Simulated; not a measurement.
Take Al₂Cu (space group I4/mcm, No. 140; a = 6.002 Å, c = 4.815 Å) as the base.

Structures relaxed with PBEsol (PAW, no spin-orbit coupling).

Base:

Simulated powder pattern, Cu Kα, λ = 1.54184 Å (kinematic, ideal powder, no thermal factors, no anomalous dispersion; the 8 strongest lines at most, above 2 %, up to 2θ = 90°):

```tsv
2θ (°)	I/Imax (%)	hkl
20.93	100	(110)
29.77	33	(200)
38.39	51	(211)
42.60	34	(220)
43.20	76	(112)
47.93	74	(310)
48.48	62	(202)
78.40	24	(332)
```

It is then changed as follows: full substitution Cu → As; the structure is relaxed again.

After the change:

Simulated powder pattern, Cu Kα, λ = 1.54184 Å (kinematic, ideal powder, no thermal factors, no anomalous dispersion; the 8 strongest lines at most, above 2 %, up to 2θ = 90°):

| 2θ (°) | I/Imax (%) | hkl |
|---|---|---|
| 23.05 | 75 | (110) |
| 33.82 | 100 | (112) |
| 38.92 | 26 | (211) |
| 41.33 | 87 | (202) |
| 47.11 | 23 | (220) |
| 50.01 | 18 | (004) |
| 53.08 | 36 | (310) |
| 75.91 | 24 | (314) |

The indices refer to each structure's own conventional cell; one index is shown for lines that coincide.

Whether these cells are dynamically stable was not tested. As relaxed here, Al2As is a hypothetical phase, not in the database extracts checked. The final runs are not spin-polarised. Al2As changed shape or symmetry markedly on relaxing and may have left the parent's structure type.
